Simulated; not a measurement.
A stack in vacuum: Ni, three planes-slab (1×1) on fcc Pt, six planes-slab (1×1), started at antiparallel, no shift (facing atoms over hollows or bridges; layers strained to one cell; started ferromagnetic); the local minimum reached from a spacing of 2.2 Å, and another start can end elsewhere.

The numbers are results of PBE+D3(BJ) (plane waves to 420 eV, PAW), not measurements. Scalar-relativistic, without spin–orbit coupling; the geometry lies near a switch of the D3 term's coordination numbers. Its k-point mesh 18×18×1, Fermi–Dirac width 0.05 eV. A dipole correction is on.

Question: Predict its spacing and binding.

Answer: 
```
Item                                                                                         Result
---------------------------------------------------------------------------------  ----------------
gap between facing atomic planes                                                             2.09 Å
step of the vacuum level across the stack (top less bottom)                                -1.03 eV
in-plane strain of Ni, three planes-slab against the same thin slab relaxed alone           +12.2 %
interaction energy of the frozen layers                                               -309.7 meV/Å²
interaction energy without the D3 term at this geometry                               -217.9 meV/Å²
work functions of the lower and upper faces                                        5.74 and 4.71 eV
```
